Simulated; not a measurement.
For ScOF (model structure, P2₁, No. 4, 12 atoms in the cell), LDA (PAW) gives:

cohesive energy: 7.47 eV/atom
band gap: 4.46 eV

What does r²SCAN+rVV10 (PAW) give for the same quantities?


- cohesive energy: 6.68 eV/atom (drops by 0.79 eV/atom)
- band gap: 4.92 eV (goes up by 0.46 eV)

Changes are worked out from the printed values.

Unless a cell is named, each level is at its own relaxed cell (LDA 10.59, r²SCAN+rVV10 11.00 Å³/atom).

Density-functional gaps are differences of (generalised) Kohn–Sham levels.

The program's density-functional and Hartree–Fock values are scalar-relativistic unless marked +SOC, with PAW data made under PBE.

A model structure was made by putting elements into a prototype or built by hand; it is no filed structure, need not be a known phase, and can be a saddle point held by its symmetry.
